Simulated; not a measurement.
Start of a relaxation of antipolar orthorhombic HfO2 with Ti, 48 sites, prepared with a machine-learned potential:

```xyz
48
Lattice="10.2116 0.0000 0.0000 0.0000 10.0935 0.0000 0.0000 0.0000 5.2687" Properties=species:S:1:pos:R:3 pbc="T T T"
Ti     3.8420     1.2283     2.4083
Hf     8.9586     1.1633     2.4424
Hf     1.2709     8.9435     2.8246
Hf     6.3271     8.9496     2.8171
Hf     3.8114     8.9595     5.0696
Hf     8.9051     8.9233     5.0743
Hf     1.3149     1.1608     0.1951
Hf     6.3793     1.1588     0.1872
Hf     1.2898     3.8804     2.8109
Hf     6.3990     3.8628     2.8258
Hf     3.8079     6.2247     2.4358
Hf     8.8975     6.2256     2.4499
Hf     1.2523     6.2167     0.1863
Hf     6.3544     6.2277     0.1867
Hf     3.8818     3.8625     5.0968
Hf     8.9574     3.8718     5.0838
O      5.0928     4.8284     1.3642
O     10.2058     4.8354     1.3812
O      0.0092     5.2562     3.8916
O      5.1099     5.2492     3.8855
O      2.5693     5.1960     4.0007
O      7.6642     5.2555     4.0098
O      2.5484     4.8187     1.2635
O      7.6486     4.8354     1.2601
O      2.5664     0.2201     3.8761
O      7.6494     0.2172     3.8976
O      2.5688     9.9213     1.3903
O      7.6571     9.8843     1.3747
O      0.0104     9.8794     1.2589
O      5.0913     9.9009     1.2625
O      5.0903     0.2350     3.9899
O     10.2139     0.2160     4.0130
O      3.2337     2.7891     3.2845
O      8.2728     2.9034     3.3094
O      1.9396     7.1844     1.9642
O      7.0284     7.1911     1.9627
O      4.4848     7.1905     0.6717
O      9.5935     7.1794     0.6684
O      0.6452     2.9114     4.5950
O      5.7486     2.9276     4.6251
O      0.6083     2.1450     1.9490
O      5.6519     2.1219     1.9877
O      4.4890     7.9485     3.3165
O      9.5942     7.9604     3.3082
O      1.9375     7.9578     4.6002
O      7.0339     7.9642     4.5932
O      3.2155     2.1170     0.7155
O      8.2564     2.1435     0.6838
```

All values below come from PBE (plane waves to 420 eV, PAW). No spin–orbit coupling; the runs are not spin-polarised. Its k-point mesh 2×2×4, Fermi–Dirac width 0.01 eV.

Held fixed: nothing of the cell; free forces relaxed under 0.03 eV/Å.

What does it relax into, and how much energy is released?

The energy falls by 0.072 eV, and the end has space group P1.

```xyz
48
Lattice="10.1847 0.0121 0.0101 0.0120 10.0584 -0.0028 0.0052 -0.0014 5.2534" Properties=species:S:1:pos:R:3 pbc="T T T"
Ti     3.8170     1.2166     2.4089
Hf     8.9319     1.1679     2.4426
Hf     1.2899     8.9156     2.8100
Hf     6.3314     8.9336     2.8130
Hf     3.8220     8.9352     5.0589
Hf     8.9052     8.9039     5.0636
Hf     1.3123     1.1548     0.1880
Hf     6.3513     1.1604     0.2014
Hf     1.2949     3.8592     2.8013
Hf     6.3877     3.8536     2.8145
Hf     3.8138     6.2045     2.4366
Hf     8.8930     6.2125     2.4495
Hf     1.2655     6.1895     0.1809
Hf     6.3513     6.2133     0.1905
Hf     3.8751     3.8500     5.0781
Hf     8.9352     3.8741     5.0788
O      5.0835     4.8011     1.3702
O     10.1814     4.8123     1.3845
O      0.0280     5.2537     3.8750
O      5.1130     5.2469     3.8764
O      2.5809     5.2044     3.9938
O      7.6607     5.2663     4.0074
O      2.5457     4.7800     1.2581
O      7.6299     4.8131     1.2632
O      2.5667     0.2512     3.8502
O      7.6241     0.2471     3.8893
O      2.5945     9.8730     1.3916
O      7.6570     9.8424     1.3741
O      0.0354     9.8239     1.2433
O      5.0935     9.8486     1.2670
O      5.0626     0.2648     3.9886
O     10.1865     0.2442     4.0096
O      3.2346     2.7911     3.2904
O      8.2836     2.9166     3.3034
O      1.9232     7.1462     1.9610
O      7.0056     7.1673     1.9645
O      4.4611     7.1581     0.6647
O      9.5587     7.1531     0.6633
O      0.6696     2.9075     4.5882
O      5.7606     2.9313     4.6199
O      0.6274     2.1229     1.9473
O      5.6501     2.1058     1.9971
O      4.4725     7.9370     3.3034
O      9.5658     7.9570     3.2930
O      1.9272     7.9497     4.5921
O      7.0106     7.9582     4.5892
O      3.2274     2.0969     0.7326
O      8.2475     2.1401     0.6896
```
